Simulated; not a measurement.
Here is the system:

End structure of O on the 1x1 (100) surface of rock-salt LiF (cut with top plane F + Li), one in a 2x2 cell, started at the site 'top Li':

```
CELL_PARAMETERS angstrom
      5.75335     0.00000     0.00000
      0.00000     5.75335     0.00000
      0.00000     0.00000    25.50000
ATOMIC_POSITIONS crystal
  F  0.00000 0.00000 0.37951
  F  0.00000 0.50000 0.37951
  F  0.50000 0.00000 0.37951
  F  0.50000 0.50000 0.37951
  Li 0.25000 0.25000 0.38223
  Li 0.25000 0.75000 0.38223
  Li 0.75000 0.25000 0.38223
  Li 0.75000 0.75000 0.38223
  F  0.25000 0.25000 0.46025
  F  0.25000 0.75000 0.46025
  F  0.75000 0.25000 0.46025
  F  0.75000 0.75000 0.46025
  Li 0.00000 0.00000 0.45970
  Li 0.00000 0.50000 0.45970
  Li 0.50000 0.00000 0.45970
  Li 0.50000 0.50000 0.45970
  F  0.00000 0.00000 0.53972
  F  0.00000 0.50000 0.53946
  F  0.50000 0.00000 0.54002
  F  0.50000 0.50000 0.53972
  Li 0.25029 0.24971 0.54017
  Li 0.25029 0.75029 0.54017
  Li 0.74971 0.24971 0.54017
  Li 0.74971 0.75029 0.54017
  F  0.24781 0.25219 0.62015
  F  0.24781 0.74781 0.62015
  F  0.75219 0.25219 0.62015
  F  0.75219 0.74781 0.62015
  Li 0.00000 0.00000 0.61745
  Li 0.00000 0.50000 0.61765
  Li 0.50000 0.00000 0.61963
  Li 0.50000 0.50000 0.61745
  O  0.50000 0.00000 0.70088
```

Slab: 33 atoms, 6.1 Å thick at the start under the adsorbate (thin: gaps and levels are the slab's own); k 3x3x1, smearing 0.01 eV, dipole-corrected; single point; on the structure that PBE left under its start's symmetry; spin-polarised, ending with about 2.0 μB a cell; orders that need a larger cell were not tried, no spin-orbit, no U, no dispersion correction. The program's check for a lower electronic state was not made.

A negative adsorption energy means that the adsorbate is more stable on the surface than in its reference.

**Question.** Give the adsorption energy against ½ O2(g) at the same level at the level HSE06, at the PBE geometry and the start's symmetry.

**Answer.** 2.61 eV

**Question.** Estimate the change of the step from the bottom to the top vacuum level, against the clean slab that HSE06, at the PBE geometry and the start's symmetry returns for this input.

**Answer.** -0.11 eV
